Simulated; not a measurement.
Take LiCl in the rock salt structure (space group Fm-3m, No. 225) as the base.

```
LiCl
1.0
    0.00000     2.57531     2.57531
    2.57531     0.00000     2.57531
    2.57531     2.57531     0.00000
Li Cl
1 1
Cartesian
  0.00000   0.00000   0.00000
  2.57531   2.57531   2.57531
```

Cartesian axes are those of the cell as printed.

Computed with PBE, spin-orbit coupling left out, earlier PAW set.

Base values:

The band gap is 6.26 eV.

Now apply this change: a free-standing slab of 4 layers (8 atoms, 2 a layer) is cut normal to the z axis, with 15 Å of vacuum and the in-plane cell held at bulk.

How does this affect the change of the spacing d23 from its bulk value of 2.575 Å and band gap?

The change of the spacing d23 from its bulk value of 2.575 Å comes out as +3.0 %; the band gap decreases by 0.41 eV (6.26 eV → 5.85 eV).

Stability against distortions was not tested.
